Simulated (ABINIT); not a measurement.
# A self-consistent single point of Ba₃MoN₃ (P6_3/m, 14 atoms in the cell) with ABINIT

Computed with PBEsol, PAW (JTH v2.0 PBE PAW, files made for PBE) (plane waves; ABINIT).

Input:

```
# Ba3MoN3, JTH v2.0 PBE PAW
pp_dirpath "./"
pseudos "Ba.GGA_PBE-JTH.xml, Mo.GGA_PBE-JTH.xml, N.GGA_PBE-JTH.xml"
acell 3*1.0
rprim
        16.0671320834   -0.0000000628    0.0000000000
        -8.0335659874   13.9145445816    0.0000000000
         0.0000000000    0.0000000000   10.6480397944
natom 14
ntypat 3
znucl 56 42 7
typat 1 1 1 1 1 1 2 2 3 3 3 3 3 3
xred
         0.9111600000    0.6413100000    0.2500000000
         0.0888400000    0.3586900000    0.7500000000
         0.2698500000    0.9111600000    0.7500000000
         0.7301500000    0.0888400000    0.2500000000
         0.3586900000    0.2698500000    0.2500000000
         0.6413100000    0.7301500000    0.7500000000
         0.6666666667    0.3333333333    0.7500000000
         0.3333333333    0.6666666667    0.2500000000
         0.8745200000    0.5617800000    0.7500000000
         0.1254800000    0.4382200000    0.2500000000
         0.3127400000    0.8745200000    0.2500000000
         0.6872600000    0.1254800000    0.7500000000
         0.4382200000    0.3127400000    0.7500000000
         0.5617800000    0.6872600000    0.2500000000
ecut 26
pawecutdg 52
ixc -116133
occopt 7
tsmear 0.00036749
nband 73
kptopt 1
ngkpt 2 2 3
nshiftk 1
shiftk 0 0 0
nstep 80
tolvrs 1.0e-10
prtwf 0
prtden 0
enunit 1
```

Output (repeated stretches shortened):

```
 Symmetries : space group P6_3/m (#176); Bravais hP (primitive hexag.)

 -outvars: echo values of preprocessed input variables --------
            acell      1.0000000000E+00  1.0000000000E+00  1.0000000000E+00 Bohr
             ecut      2.60000000E+01 Hartree
           enunit           1
              ixc     -116133
         kptrlatt        2    0    0      0    2    0      0    0    3
          kptrlen      3.19441194E+01
            natom          14
            nband          73
            ngfft          75      75      50
          ngfftdg         108     108      72
             nkpt           4
            nstep          80
             nsym          12
           ntypat           3
           occopt           7
        pawecutdg      5.20000000E+01 Hartree
            rprim      1.6067132083E+01 -6.2800000000E-08  0.0000000000E+00
                      -8.0335659874E+00  1.3914544582E+01  0.0000000000E+00
                       0.0000000000E+00  0.0000000000E+00  1.0648039794E+01
          spgroup         176
           tolvrs      1.00000000E-10
           tsmear      3.67490000E-04 Hartree
            typat      1  1  1  1  1  1  2  2  3  3  3  3  3  3
           useylm           1
             xred      9.1116000000E-01  6.4131000000E-01  2.5000000000E-01
                       8.8840000000E-02  3.5869000000E-01  7.5000000000E-01
                       2.6985000000E-01  9.1116000000E-01  7.5000000000E-01
                       7.3015000000E-01  8.8840000000E-02  2.5000000000E-01
                       3.5869000000E-01  2.6985000000E-01  2.5000000000E-01
                       6.4131000000E-01  7.3015000000E-01  7.5000000000E-01
                       6.6666666667E-01  3.3333333333E-01  7.5000000000E-01
                       3.3333333333E-01  6.6666666667E-01  2.5000000000E-01
                       8.7452000000E-01  5.6178000000E-01  7.5000000000E-01
                       1.2548000000E-01  4.3822000000E-01  2.5000000000E-01
                       3.1274000000E-01  8.7452000000E-01  2.5000000000E-01
                       6.8726000000E-01  1.2548000000E-01  7.5000000000E-01
                       4.3822000000E-01  3.1274000000E-01  7.5000000000E-01
                       5.6178000000E-01  6.8726000000E-01  2.5000000000E-01
            znucl       56.00000   42.00000    7.00000

== DATASET  1 ==================================================================

 Real(R)+Recip(G) space primitive vectors, cartesian coordinates (Bohr,Bohr^-1):
 R(1)= 16.0671321 -0.0000001  0.0000000  G(1)=  0.0622389  0.0359336  0.0000000
 R(2)= -8.0335660 13.9145446  0.0000000  G(2)=  0.0000000  0.0718672  0.0000000
 R(3)=  0.0000000  0.0000000 10.6480398  G(3)=  0.0000000  0.0000000  0.0939140
 Unit cell volume ucvol=  2.3805485E+03 bohr^3
 Angles (23,13,12)=  9.00000000E+01  9.00000000E+01  1.20000000E+02 degrees

 Coarse grid specifications (used for wave-functions):

 getcut: wavevector=  0.0000  0.0000  0.0000  ngfft=  75  75  50
         ecut(hartree)=     26.000   => boxcut(ratio)=   2.00676

 Fine grid specifications (used for densities):

 getcut: wavevector=  0.0000  0.0000  0.0000  ngfft= 108 108  72
         ecut(hartree)=     52.000   => boxcut(ratio)=   2.07071

   5.24028955E+04                                ecore*ucvol(ha*bohr**3)

_setup2: Arith. and geom. avg. npw (full set) are   15054.583   15054.579

--- !BeginCycle
solver: {iscf: 17, nstep: 80, nline: 4, wfoptalg: 10, }
tolerances: {tolvrs: 1.00E-10, }
...

     iter   Etot(hartree)      deltaE(h)  residm     nres2
 ETOT  1  -352.35045912261    -3.524E+02 4.052E-01 2.349E+02
 ETOT  2  -353.45308219753    -1.103E+00 1.816E-02 2.982E+02
 ETOT  3  -353.04482984320     4.083E-01 8.105E-03 1.261E+01
 ETOT  4  -353.05450799908    -9.678E-03 5.875E-03 2.510E+00
 ETOT  5  -353.05108141935     3.427E-03 1.658E-03 6.188E-01
 ETOT  6  -353.05059175851     4.897E-04 2.383E-03 5.333E-02
   [... 5 lines left out ...]
 ETOT 12  -353.05057835936     8.308E-09 1.452E-04 2.405E-07
 ETOT 13  -353.05057835765     1.704E-09 9.729E-05 2.922E-08
 ETOT 14  -353.05057835743     2.274E-10 1.712E-04 4.523E-09
 ETOT 15  -353.05057835740     3.138E-11 1.363E-04 3.693E-10
 ETOT 16  -353.05057835739     1.819E-12 2.528E-04 9.847E-11

 At SCF step   16       nres2   =  9.85E-11 < tolvrs=  1.00E-10 =>converged.

 Cartesian components of stress tensor (hartree/bohr^3)
  sigma(1 1)=  1.17199634E-04  sigma(3 2)=  0.00000000E+00
  sigma(2 2)=  1.17199634E-04  sigma(3 1)=  0.00000000E+00
  sigma(3 3)=  9.27061607E-05  sigma(2 1)=  5.81414315E-14

 ----iterations are completed or convergence reached----

 reduced coordinates (array xred) for   14 atoms
       0.911160000000      0.641310000000      0.250000000000
       0.088840000000      0.358690000000      0.750000000000
       0.269850000000      0.911160000000      0.750000000000
       0.730150000000      0.088840000000      0.250000000000
       0.358690000000      0.269850000000      0.250000000000
       0.641310000000      0.730150000000      0.750000000000
       0.666666666667      0.333333333333      0.750000000000
       0.333333333333      0.666666666667      0.250000000000
       0.874520000000      0.561780000000      0.750000000000
       0.125480000000      0.438220000000      0.250000000000
       0.312740000000      0.874520000000      0.250000000000
       0.687260000000      0.125480000000      0.750000000000
       0.438220000000      0.312740000000      0.750000000000
       0.561780000000      0.687260000000      0.250000000000
 cartesian forces (eV/Angstrom) at end:
    1      0.07595249016844    -0.06251399167351     0.00000000000000
    2     -0.07595249016844     0.06251399167351     0.00000000000000
    3      0.09211494996592     0.03451979013007    -0.00000000000000
    4     -0.09211494996592    -0.03451979013007     0.00000000000000
    5      0.01616245979748     0.09703378180357     0.00000000000000
    6     -0.01616245979748    -0.09703378180357    -0.00000000000000
    7     -0.00000000000000    -0.00000000000000    -0.00000000000000
    8      0.00000000000000    -0.00000000000000    -0.00000000000000
    9     -0.23404193566133    -0.44840162384418     0.00000000000000
   10      0.23404193566133     0.44840162384418    -0.00000000000000
   11      0.27130622951576    -0.42688707375304     0.00000000000000
   12     -0.27130622951576     0.42688707375304     0.00000000000000
   13      0.50534816517709     0.02151455009113     0.00000000000000
   14     -0.50534816517709    -0.02151455009113    -0.00000000000000
 frms,max,avg= 1.9475861E-01 5.0534817E-01   0.000E+00  0.000E+00  0.000E+00 e/A
 length scales=  1.000000000000  1.000000000000  1.000000000000 bohr
              =  0.529177208590  0.529177208590  0.529177208590 angstroms
 Fermi (or HOMO) energy (eV) =   4.35906   Average Vxc (eV)=  -9.60814
 Eigenvalues (   eV  ) for nkpt=   4  k points:
 kpt#   1, nband= 73, wtk=  0.08333, kpt=  0.0000  0.0000  0.0000 (reduced coord)
 -57.20462  -57.20461  -31.58256  -31.58256  -31.58221  -31.58221  -31.18032  -31.18020
 -23.93865  -23.85316  -23.85316  -23.80444  -23.80444  -23.78549  -10.13267   -9.89780
  -9.85160   -9.85160   -9.62448   -9.62448   -9.61066   -9.40322   -9.29354   -9.29354
  -9.14926   -9.14926   -9.06670   -9.06670   -8.98467   -8.91958   -8.91958   -8.90381
  -8.81067   -8.62018   -8.41412   -8.41412   -8.23790   -8.23790   -0.05660   -0.05660
  -0.05297   -0.05297    0.41334    0.45307    0.54183    0.54183    0.76031    0.76031
   1.52555    1.52555    1.68330    1.68330    1.71391    1.77507    1.99917    2.19586
   2.74536    2.75643    4.30916    5.15916    5.26740    5.26740    5.37609    5.38989
   5.38989    5.57471    5.57471    6.39144    6.39145    6.52726    6.52730    6.99682
   7.05824
 prteigrs : prtvol=0 or 1, do not print more k-points.

--- !EnergyTerms
comment             : Components of total free energy in Hartree
kinetic             :  1.07915810542771E+02
hartree             :  9.94656424983822E+01
xc                  : -8.05027344659625E+01
Ewald energy        : -2.44270160796239E+02
psp_core            :  2.20129506073693E+01
local_psp           : -2.86206339643297E+02
spherical_terms     :  2.85342497695394E+01
internal            : -3.53050581487437E+02
'-kT*entropy'       : -2.67198702625298E-16
total_energy        : -3.53050581487437E+02
total_energy_eV     : -9.60699489485087E+03
...

-Cartesian components of stress tensor (GPa)         [Pressure= -3.2079E+00 GPa]
- sigma(1 1)=  3.44813169E+00  sigma(3 2)=  0.00000000E+00
- sigma(2 2)=  3.44813169E+00  sigma(3 1)=  0.00000000E+00
- sigma(3 3)=  2.72750896E+00  sigma(2 1)=  1.71057968E-09

 Calculation completed.
```

The run converged in 16 iterations. It is spin-unpolarized. With formally Mo³⁺ (d³) and an odd number of electrons per formula unit, a magnetic state may lie lower, and none was tried.

The starting cell comes from a database of computed structures (which also holds hypothetical and non-ambient phases and stackings), without a prior relaxation at this level. The potentials were made for another functional than the one used. With a pressure of about -3 GPa the cell is away from its equilibrium volume at this level.

These are the values that this program gave, and no reference: the one-centre exchange-correlation terms come from a truncated expansion.

Cost on one core of a shared machine: roughly 9 min.
